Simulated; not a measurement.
Amorphous zirconia (Zr₂₀O₄₀)

The cell was made by melting and quenching with the CHGNet potential and then relaxed with DFT. O atoms were pushed apart under 1.9 Å during the dynamics, to hinder bonds among them. The hot cell started wider than the set density and was brought back towards it in steps. It is the lowest in DFT energy of 2 quenches. It is a model cell: composition and starting density were chosen by hand, and all elements were melted together. No dispersion term was used.

Methods: PBE, scalar-relativistic without spin-orbit coupling; r2SCAN, scalar-relativistic without spin-orbit coupling; HSE06, scalar-relativistic without spin-orbit coupling. Geometry, pressure, stress and energy are those of the PBE run. Its sampling: a 2×2×2 Γ-centred mesh; Fermi-Dirac width 0.02 eV; no spin polarisation. Other functionals are single points at the zone centre (r2SCAN at 500 eV; exact exchange cut at the cell's faces), free to take moments where seeds were set. At PBE the levels at the filled edge of the gap are localised (band-tail or defect states).

```yaml
number_of_atoms_in_the_cell: 60
Density (volume relaxed, without dispersion): 5.67 g/cm³
volume_per_atom: 12.03 Å³
Pressure on a 2×2×2 Γ-centred mesh: 0.09 GPa
Largest force and stress component on that mesh (the relaxation ran on the zone centre alone): 0.12 eV/Å and 0.1 GPa
Energy relative to monoclinic ZrO2 (lowest mix at this level among the phases computed, not always the ambient ones): 0.150 eV/atom
Level gap on a 2×2×2 Γ-centred mesh (PBE): 3.39 eV
Level gap at the zone centre (PBE): 3.55 eV
Level gap at the zone centre (r2SCAN): 4.01 eV
Level gap at the zone centre (HSE06): 5.08 eV
```

Bonds are counted up to Zr-Zr 3.41 Å, Zr-O 2.70 Å, O-O 1.58 Å. Two cations that share two anions don't count as bonded, nor two that share one unless they lie closer than Zr-Zr 3.32 Å.

```json
{
 "Mean coordination of Zr by anions": "6.90 (4 with 6, 14 with 7, 2 with 8)",
 "Mean coordination of O": "3.45 (22 with 3, 18 with 4)",
 "Mean Zr-O bond": "2.188 Å (spread 0.123 Å, 138 counted)",
 "Bond angle at Zr": "mean 101.2°, spread 29.5°"
}
```

Its density started from a set value of 5.69 g/cm³. Cooling (nominally 240 K/ps over its main leg) ran many orders faster than in experiment, which tends to leave more defects and strain. One small periodic cell is one sample of the glass; other quenches scatter about these values. Volume and shape were free in the relaxation. On a 2×2×2 Γ-centred mesh force components of up to 0.12 eV/Å stay, since the relaxation ran on the zone centre alone.
